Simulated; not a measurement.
Consider ZnS in the zinc blende structure (space group F-43m, No. 216; a = 5.390 Å). Axes: x, y, z lie along the cube axes.

Calculations: Kohn–Sham DFT with the r2SCAN functional, run with PAW and 500 eV plane waves, scalar-relativistic without spin-orbit coupling, earlier PAW set.

Base values:

The smallest direct gap is 2.70 eV. The band gap is 2.70 eV.

Perturbation: a free-standing slab of 1 layer (2 atoms, 2 a layer) is cut normal to [110], with 15 Å of vacuum and the in-plane cell held at bulk. The atoms are relaxed and stay in one plane. So thin a cut is a hypothetical array of separate Zn–S zigzag chains, in which each atom has two neighbours instead of four.

What happens to the smallest direct gap?

The smallest direct gap rises by 0.18 eV, from 2.70 eV to 2.88 eV.

What happens to the band gap?

The band gap goes up by 0.17 eV, from 2.70 eV to 2.87 eV.

Whether these cells are dynamically stable was not tested.
